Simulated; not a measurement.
Start of a relaxation of cubic KTaO3 (1 1 0) on zinc-blende InP (1 1 0) (film strained to the substrate, started from cuts of the bulks and a machine-learned relaxation; slabs In8P8 and K3Ta3O11, which can lie off the formulas), prepared with a machine-learned potential:

```yaml
crystal:
  lattice:
    - [4.21436, 0.00000, -0.00699]
    - [4.21436, 5.96000, 0.02067]
    - [-1.80136, 0.12623, 26.27970]
  atoms:
    - { symbol: In, position: [0.70108, 0.03352, 0.10295] }
    - { symbol: In, position: [0.68144, 0.54770, 0.03170] }
    - { symbol: In, position: [0.84857, 0.00551, 0.26763] }
    - { symbol: In, position: [0.80569, 0.50958, 0.18839] }
    - { symbol: In, position: [0.91675, 0.00086, 0.42968] }
    - { symbol: In, position: [0.88879, 0.50153, 0.34966] }
    - { symbol: In, position: [0.93428, 0.01750, 0.59207] }
    - { symbol: In, position: [0.92855, 0.50292, 0.51204] }
    - { symbol: P, position: [0.41204, 0.28365, 0.02382] }
    - { symbol: P, position: [0.45976, 0.78213, 0.11166] }
    - { symbol: P, position: [0.55101, 0.26047, 0.18770] }
    - { symbol: P, position: [0.59965, 0.75460, 0.26898] }
    - { symbol: P, position: [0.63839, 0.25077, 0.34851] }
    - { symbol: P, position: [0.66662, 0.75003, 0.42951] }
    - { symbol: P, position: [0.67679, 0.25423, 0.50879] }
    - { symbol: P, position: [0.67360, 0.77199, 0.59052] }
    - { symbol: K, position: [0.36657, 0.46267, 0.69519] }
    - { symbol: Ta, position: [0.38944, 0.96819, 0.70824] }
    - { symbol: O, position: [0.64396, 0.71228, 0.64830] }
    - { symbol: O, position: [0.06341, 0.17276, 0.65314] }
    - { symbol: O, position: [0.84527, 0.95694, 0.70876] }
    - { symbol: K, position: [0.91072, 0.96036, 0.81089] }
    - { symbol: Ta, position: [0.86131, 0.45871, 0.80997] }
    - { symbol: O, position: [0.14060, 0.20370, 0.75901] }
    - { symbol: O, position: [0.63300, 0.69216, 0.75377] }
    - { symbol: O, position: [0.41237, 0.45904, 0.80888] }
    - { symbol: K, position: [0.44105, 0.45741, 0.91402] }
    - { symbol: Ta, position: [0.49842, 0.94523, 0.91441] }
    - { symbol: O, position: [0.67102, 0.71348, 0.86012] }
    - { symbol: O, position: [0.14790, 0.22534, 0.86515] }
    - { symbol: O, position: [0.93127, 0.95484, 0.91136] }
    - { symbol: O, position: [0.31038, 0.18946, 0.97301] }
    - { symbol: O, position: [0.65104, 0.73310, 0.96630] }
```

All values below come from PBE (plane waves to 420 eV, PAW). Spin–orbit coupling is left out; the runs are not spin-polarised. Its k-point mesh 7×4×1, Fermi–Dirac width 0.05 eV.

Held fixed: cell quantities a, b, gamma; free forces relaxed under 0.04 eV/Å.

### Question
What does it relax into, and how much energy is released?

### Answer
The energy falls by 0.332 eV, and the end has space group P1.

```yaml
crystal:
  lattice:
    - [4.21429, 0.00008, -0.02380]
    - [4.21430, 5.96008, 0.00440]
    - [-1.90641, 0.12931, 26.13377]
  atoms:
    - { symbol: In, position: [0.67567, 0.04126, 0.10593] }
    - { symbol: In, position: [0.65454, 0.55905, 0.03199] }
    - { symbol: In, position: [0.76527, 0.03400, 0.26825] }
    - { symbol: In, position: [0.72718, 0.53472, 0.19063] }
    - { symbol: In, position: [0.85405, 0.02428, 0.42870] }
    - { symbol: In, position: [0.80954, 0.53046, 0.35113] }
    - { symbol: In, position: [0.93940, 0.02356, 0.58581] }
    - { symbol: In, position: [0.89658, 0.51839, 0.51247] }
    - { symbol: P, position: [0.38356, 0.29337, 0.02432] }
    - { symbol: P, position: [0.42085, 0.79646, 0.11152] }
    - { symbol: P, position: [0.47282, 0.28707, 0.18738] }
    - { symbol: P, position: [0.51585, 0.78432, 0.27030] }
    - { symbol: P, position: [0.55779, 0.28099, 0.34892] }
    - { symbol: P, position: [0.60268, 0.77671, 0.43184] }
    - { symbol: P, position: [0.63212, 0.27898, 0.50766] }
    - { symbol: P, position: [0.67355, 0.77987, 0.59049] }
    - { symbol: K, position: [0.41407, 0.44227, 0.69427] }
    - { symbol: Ta, position: [0.43258, 0.94754, 0.70743] }
    - { symbol: O, position: [0.69225, 0.69228, 0.64736] }
    - { symbol: O, position: [0.10567, 0.14369, 0.65104] }
    - { symbol: O, position: [0.88170, 0.94133, 0.70770] }
    - { symbol: K, position: [0.95701, 0.94128, 0.81047] }
    - { symbol: Ta, position: [0.90932, 0.43927, 0.80952] }
    - { symbol: O, position: [0.18293, 0.18817, 0.75815] }
    - { symbol: O, position: [0.67373, 0.67667, 0.75414] }
    - { symbol: O, position: [0.46442, 0.43948, 0.80912] }
    - { symbol: K, position: [0.50498, 0.43320, 0.91400] }
    - { symbol: Ta, position: [0.54785, 0.92853, 0.91468] }
    - { symbol: O, position: [0.72832, 0.68981, 0.86167] }
    - { symbol: O, position: [0.20401, 0.20013, 0.86469] }
    - { symbol: O, position: [0.98461, 0.93343, 0.91193] }
    - { symbol: O, position: [0.35808, 0.18397, 0.97134] }
    - { symbol: O, position: [0.67778, 0.72809, 0.96925] }
```
